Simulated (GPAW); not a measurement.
How far to go with the k-point mesh: MgO (I4mm, 2 atoms in the cell)

```yaml
crystal:
  lattice:
    - [0.00000, 2.09869, 2.09869]
    - [2.09869, 0.00000, 2.09869]
    - [2.09869, 2.09869, 0.00000]
  atoms:
    - { symbol: Mg, position: [0.01191, 0.01191, 0.98809] }
    - { symbol: O, position: [0.50000, 0.50000, 0.50000] }
```

Method: PBE, GPAW PAW datasets PBE (gpaw-data 1.0.1) (plane waves; GPAW 25.7.0).

Base settings: mode = pw; ecut = 950 eV; xc = PBE; kpts = 5 5 5; mesh shift (steps) = 0 0 0; occupations.name = fermi-dirac; occupations.width = 0.02 eV; nbands = -8; convergence.density = 1e-05 e/electron; convergence.bands = -6.

Only quantities that move along the ladder and can be compared are tabulated.

The count of work is k-points × plane waves × bands × iterations; it is no time. 

The starting cell has typed, rounded lattice constants, without a prior relaxation at this level. Its lattice was rescaled by up to half a per cent. One atom was moved a little off its site on purpose.

| kpts | free energy less the last step's (meV/atom) | largest difference of a force vector from the last step's (eV/Å) | gap on the mesh (eV) | count of work / last |
|---|---|---|---|---|
| 2 2 2 | 436.75 | 0.046 | 4.628 | 0.0042 |
| 3 3 3 | 45.70 | 0.008 | 4.828 | 0.0053 |
| 4 4 4 | 6.30 | 0.003 | 4.862 | 0.011 |
| 5 5 5 | 1.04 | 0.000 | 4.868 | 0.017 |
| 6 6 6 | 0.19 | 0.000 | 4.869 | 0.026 |
| 7 7 7 | 0.04 | 0.000 | 4.870 | 0.038 |
| 8 8 8 | 0.01 | 0.000 | 4.870 | 0.056 |
| 9 9 9 | 0.00 | 0.000 | 4.870 | 0.071 |
| 12 12 12 | 0.00 | 0.000 | 4.870 | 0.15 |
| 14 14 14 | 0.00 | 0.000 | 4.870 | 0.23 |
| 16 16 16 | 0.00 | 0.000 | 4.870 | 0.33 |
| 19 19 19 | 0.00 | 0.000 | 4.870 | 0.52 |
| 24 24 24 | 0.00 | 0.000 | 4.870 | 1.0 |

Coarsest kpts that holds the free energy within 5 meV/atom of the last step, with all finer ones: 5 5 5, at 0.017 of the last step's count of work; the step before is off by 6.3 meV/atom.

Coarsest kpts that holds the forces within 0.02 eV/Å of the last step, with all finer ones: 3 3 3, at 0.0053 of the last step's count of work; the step before is off by 0.046 eV/Å.
